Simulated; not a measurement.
Take CsSnI$_{3}$ in the cubic perovskite structure (space group Pm-3m, No. 221; a = 6.271 Å) as the base. Axes: x, y, z lie along the cube axes.

All numbers come from an electronic-structure code, PBE, PAW, cutoff 420 eV, scalar-relativistic without spin-orbit coupling.

Before the change:

* **Band gap**: 0.45 eV

Perturbation: strain tensor (xx, yy, zz, yz, xz, xy) = (+1.37, −0.52, +0.33, +1.84, +1.50, +0.95) %; the atoms relax in the strained cell.

### Question
What happens to the band gap, energy relative to the base and stress?

### Answer
The band gap drops by 0.02 eV (0.45 eV → 0.43 eV); the energy grows by 2.5 meV/atom; the stress (xx, yy, zz, yz, xz, xy; compression positive) is (-0.34, 0.22, -0.04, -0.16, -0.13, -0.08) GPa.

Spin-orbit coupling, missing from the scalar runs, can matter with I. Stability against distortions was not tested. Many cubic perovskites are stable only at high temperature; tilts and polar distortions were not tested.
